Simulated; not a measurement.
Zr_Cu in fcc Cu (start: the Cu site; 32-site cell, 6×6×6 shifted sampling), impurity bounded by its compound with the host (Δμ(Cu) = 0.00 eV, Δμ(Zr) = -0.22 eV, bounded by Zr2Cu (I4/mmm); only phases computed here count; Cu-rich compounds such as Cu5Zr, which border fcc Cu in the real phase diagram and would lower Δμ(Zr) further, are left out). Calculation: PBE, PAW (plane waves to 420 eV). In charge state 0 (not spin-polarised) the formation energy is 0.66 eV. The crystal has 8.36 × 10^22 Cu sites per cm³.

**Question.** Estimate the concentration at 1100 K for these chemical potentials in the dilute limit, leaving out vibrational entropy and degeneracy.

**Answer.** kT = 0.0948 eV; c = N exp(−E_f / kT) = 8.36 × 10^22 × exp(−7.0) ≈ 8 × 10^19 cm^-3. An error of 0.2 eV in E_f moves this by a factor of 8. In equilibrium with a Cu-rich compound, Δμ(Zr) would be lower, E_f higher and the concentration smaller.
